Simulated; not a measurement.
MoS2 (2H layers), cell Mo32S64, begun in the crystal structure [in the run: it stayed crystalline; mean temperature 1370 K (target 1380 K); under uneven stress (diagonal components 1.4 GPa apart)]; MD at a mean temperature of 1370 K and a mean pressure of -0.4 GPa, 1.3 ps sampled (in preparation the cell's angles were held), k-points: Γ only, no spin polarisation or spin-orbit coupling.

Prepared at the same level. The cell wasn't fully relaxed to the target pressure: the run's mean is -0.4 GPa. On the run's last frame a denser k-mesh moved the forces by 0.035 eV/Å rms, the static pressure by -0.32 GPa and the free energy by -13 meV/atom, which is about how far such values are converged. Warnings of the run: stress scf threshold loose, symmetry auto disabled.

Problem. Estimate the coordination of Mo (bonds up to Mo-S 3.22 Å); Mo-S-Mo angle; first peak of g(Mo-S) that PBE + D3(BJ) returns for this input.

Solution. 
| Quantity | Result |
|---|---|
| coordination of Mo (bonds up to Mo-S 3.22 Å) | 6.00 (6-fold 100 %) |
| Mo-S-Mo angle | mean 82°, spread 4°, most frequent near 82° |
| first peak of g(Mo-S) | 2.40 Å, height 8.1 |
